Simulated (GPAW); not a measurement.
## A short convergence ladder for CaGaGeH (P3m1, 4 atoms in the cell)

```
CaGaGeH
1.0
    4.13215     0.00000     0.00000
   -2.06607     3.57854     0.00000
    0.00000     0.00000     4.77483
Ca Ga Ge H
1 1 1 1
Direct
  0.33333   0.66667   0.01048
  0.00000   0.00000   0.56511
  0.66667   0.33333   0.42438
  0.00000   0.00000   0.92930
```

Base method: LDA (Perdew-Wang 92), GPAW PAW datasets LDA (gpaw-data 1.0.1) (plane waves; GPAW).

Base settings: mode = pw; ecut = 850 eV; xc = LDA; kpts = 3 3 2; mesh shift (steps) = 0 0 0; occupations.name = fermi-dirac; occupations.width = 0 eV; nbands = -8; convergence.forces = 0.001 eV/Å; convergence.bands = -6.

**The relaxed cell against the cutoff**

On CaGaGeH (P3m1, 4 atoms in the cell): atoms on their sites.

In this ladder: convergence.density = 1e-05 e/electron; optimizer = BFGS; fmax = 0.03 eV/Å.

The mesh stays at the base's, so the ladder's end is converged at best in this setting alone.

Only quantities that move along the ladder and can be compared are tabulated; the gap is left out on so coarse a mesh.

```tsv
ecut	relaxed volume (Å³/atom)	relaxation steps
425 eV	16.500	10
510 eV	16.596	10
595 eV	16.608	10
720 eV	16.594	9
850 eV	16.596	9
1020 eV	16.626	10
1275 eV	16.599	9
1700 eV	16.597	9
```

Coarsest ecut that holds the relaxed volume within 0.033 Å³/atom of the last step, with all finer ones: 510 eV; the step before is off by 0.097 Å³/atom.

At the lowest cutoff the cell relaxes to a volume 0.6 % smaller than at the highest.

On the base run: the starting cell comes from a database of computed structures (which also holds hypothetical and non-ambient phases and stackings), without a prior relaxation at this level. Its lattice was rescaled by up to half a per cent. One atom was moved a little off its site on purpose.
